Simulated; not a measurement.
Take GaSb in the zinc blende structure (space group F-43m, No. 216; a = 6.112 Å) as the base.

The change: full substitution Ga → Al, then cell and atoms are relaxed.

Levels (PAW, earlier PAW set): PBEsol (420 eV, no SOC); r2SCAN (500 eV, scalar-relativistic without spin-orbit coupling); HSE06 (420 eV, without spin-orbit coupling); PBEsol+SOC (420 eV, with spin-orbit coupling); HSE06+SOC (420 eV, noncollinear with spin-orbit coupling).

One geometry, relaxed with PBEsol, under each level:

Notes on the quantities. hole mass: degenerate bands, along [100].

The valence-band top lists the three highest levels at Γ (Kramers pairs under SOC), from the VBM.

```json
[
 {"level": "PBEsol", "band gap": "1.14 eV", "lowest conduction level above the VBM at special points": "X 1.15 eV; L 1.28 eV; Γ 1.47 eV; U 1.63 eV", "valence-band top at Γ": "0.00, 0.00, 0.00 eV", "electron mass": "2.9 mₑ along k, 0.22 mₑ across (off the special points)", "hole mass": "0.086, 0.35, 0.35 mₑ (at Γ)", "pressure": "-0.01 GPa"},
 {"level": "r2SCAN", "band gap": "1.49 eV", "lowest conduction level above the VBM at special points": "X 1.51 eV; L 1.72 eV; Γ 2.11 eV; U 1.99 eV", "valence-band top at Γ": "–", "electron mass": "1.1 mₑ along k, 0.21 mₑ across (off the special points)", "hole mass": "0.11, 0.34, 0.34 mₑ (at Γ)", "pressure": "0.55 GPa"},
 {"level": "HSE06", "band gap": "1.77 eV", "lowest conduction level above the VBM at special points": "X 1.78 eV; L 1.97 eV; Γ 2.32 eV", "valence-band top at Γ": "–", "electron mass": "–", "hole mass": "–", "pressure": "–"},
 {"level": "PBEsol+SOC", "band gap": "(withheld)", "lowest conduction level above the VBM at special points": "(withheld)", "valence-band top at Γ": "(withheld)", "electron mass": "(withheld)", "hole mass": "(withheld)", "pressure": "-0.01 GPa"},
 {"level": "HSE06+SOC", "band gap": "1.54 eV", "lowest conduction level above the VBM at special points": "X 1.56 eV; L 1.74 eV; Γ 2.10 eV", "valence-band top at Γ": "0.00, 0.00, -0.72 eV", "electron mass": "–", "hole mass": "–", "pressure": "–"}
]
```

### Question
Give the withheld PBEsol+SOC results.

### Answer

- PBEsol+SOC, band gap: 0.93 eV
- PBEsol+SOC, lowest conduction level above the VBM at special points: X 0.93 eV; L 1.07 eV; Γ 1.27 eV; U 1.41 eV
- PBEsol+SOC, valence-band top at Γ: 0.00, 0.00, -0.68 eV
- PBEsol+SOC, electron mass: 2.9 mₑ along k, 0.23 mₑ across (off the special points)
- PBEsol+SOC, hole mass: 0.098, 0.32 mₑ (at Γ)

Single points use the geometry relaxed with PBEsol. Their cutoffs differ, which shifts pressures a little. HSE06 was sampled on its mesh, a few special points and the semilocal edge points, so its gap is an upper bound. The spin-orbit shifts are approximate. Spin-orbit coupling, missing from the scalar runs, can matter with Sb. Effective masses come from finite differences of ±0.01 Å⁻¹. Along k means along the line from Γ to the band edge. That edge, near X, is the lowest point found on a 13×13×13 mesh, not a refined minimum, and the band is flat there, so the electron mass along k is only rough. No phonon test of stability was made. The runs without spin-orbit coupling are not spin-polarised. A zero or small gap of GaSb can be the functional's error rather than a property of the material.
